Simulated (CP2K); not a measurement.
# How far to go with the k-point mesh: CsPbCl3 (P4mm, 5 atoms in the cell)

```
CsPbCl3
1.0
    5.63805     0.00000     0.00000
    0.00000     5.63805     0.00000
    0.00000     0.00000     5.63805
Cs Pb Cl
1 1 3
Direct
  0.00000   0.00000   0.00887
  0.50000   0.50000   0.50000
  0.50000   0.00000   0.50000
  0.00000   0.50000   0.50000
  0.50000   0.50000   0.00000
```

Method of the run: CP2K with PBE, GPW, DZVP-MOLOPT-SR-GTH basis, GTH-PBE potentials (GTH_POTENTIALS).

Base settings: CUTOFF = 500 Ry; REL_CUTOFF = 40 Ry; SMEAR/METHOD = FERMI_DIRAC; ELECTRONIC_TEMPERATURE = 580.23 K; KPOINTS/SCHEME = MACDONALD 2 2 2 0.25 0.25 0.25; XC_FUNCTIONAL = PBE; Cs/BASIS_SET = DZVP-MOLOPT-SR-GTH; Cs/POTENTIAL = GTH-PBE-q9; Pb/BASIS_SET = DZVP-MOLOPT-SR-GTH; Pb/POTENTIAL = GTH-PBE-q4.

The second cell is the first with its lattice scaled by 0.98.

Only quantities that move along the ladder and can be compared are tabulated.

The starting cell has typed, rounded lattice constants, without a prior relaxation at this level. Its lattice was rescaled by up to half a per cent. One atom was moved a little off its site on purpose. Values carry the incompleteness of an atom-centred basis.

| KPOINTS/SCHEME | free energy less the last step's (meV/atom) | energy of the compressed cell less the first (meV/atom) | pressure (GPa) | largest difference of a force vector from the last step's (eV/Å) |
|---|---|---|---|---|
| default | -632.16 | -7.90 | -1.44 | 0.053 |
| MACDONALD 2 2 2 0.25 0.25 0.25 | 116.28 | 46.63 | 2.49 | 0.001 |
| MONKHORST-PACK 3 3 3 | -18.09 | 24.37 | 0.98 | 0.000 |
| MACDONALD 4 4 4 0.125 0.125 0.125 | 5.01 | 29.59 | 1.33 | 0.000 |
| MONKHORST-PACK 5 5 5 | -1.14 | 27.73 | 1.21 | 0.000 |
| MACDONALD 6 6 6 0.08333333333 0.08333333333 0.08333333333 | 0.40 | 28.35 | 1.25 | 0.000 |
| MONKHORST-PACK 7 7 7 | -0.10 | 28.11 | 1.23 | 0.000 |
| MACDONALD 8 8 8 0.0625 0.0625 0.0625 | 0.04 | 28.20 | 1.24 | 0.000 |
| MONKHORST-PACK 9 9 9 | -0.02 | 28.16 | 1.23 | 0.000 |
| MACDONALD 10 10 10 0.05 0.05 0.05 | 0.00 | 28.18 | 1.24 | 0.000 |

Coarsest KPOINTS/SCHEME that holds the energy of the compressed cell less the first within 0.2 meV/atom of the last step, with all finer ones: MACDONALD 6 6 6 0.08333333333 0.08333333333 0.08333333333; the step before is off by 0.45 meV/atom.

Coarsest KPOINTS/SCHEME that holds the forces within 0.005 eV/Å of the last step, with all finer ones: MACDONALD 2 2 2 0.25 0.25 0.25; the step before is off by 0.053 eV/Å.

Coarsest KPOINTS/SCHEME that holds the free energy within 2 meV/atom of the last step, with all finer ones: MONKHORST-PACK 5 5 5; the step before is off by 5.0 meV/atom.

The energy difference between the two cells stays within 1 meV/atom of the last step's from MONKHORST-PACK 5 5 5 on, the total only from MACDONALD 6 6 6 0.08333333333 0.08333333333 0.08333333333 on: much of the error is common to both cells and cancels.
